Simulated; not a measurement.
The parent structure is MnS in the rock salt structure (space group Fm-3m, No. 225; a = 5.106 Å; ferromagnetic).

Method: Kohn–Sham DFT with the PBE functional, run with PAW and 420 eV plane waves, no spin-orbit coupling.

Each order is relaxed in cell and atoms; arrows give the starting signs on the magnetic atoms.

One change was made to it. Results:

The shortest interatomic distance decreases by 0.206 Å to 2.347 Å; the energy goes up by 0.63 eV/atom (to 0.01 eV only: unlike meshes or grids).

Q: What was done to the base?
A. non-magnetic
B. ↑↓ start, q = (0, 0, 1/2), 4 atoms
C. ↑↓ start, q = (0, 1/2, 1/2), 4 atoms

A: A, non-magnetic. For comparison, the energy relative to the base in the other runs: ↑↓ start, q = (0, 1/2, 1/2), 4 atoms gives -0.01 eV/atom; ↑↓ start, q = (0, 0, 1/2), 4 atoms gives -0.07 eV/atom.

The magnetic state is the one reached from the starting moments; the real material's order can differ, and small cells can't hold many antiferromagnetic ones. Stability against distortions was not tested. Spin-polarised in the final run: base, ↑↓ start, q = (0, 1/2, 1/2), 4 atoms and ↑↓ start, q = (0, 0, 1/2), 4 atoms; the other runs are not. In its common phase, real MnS is an antiferromagnetic insulator at low temperature.
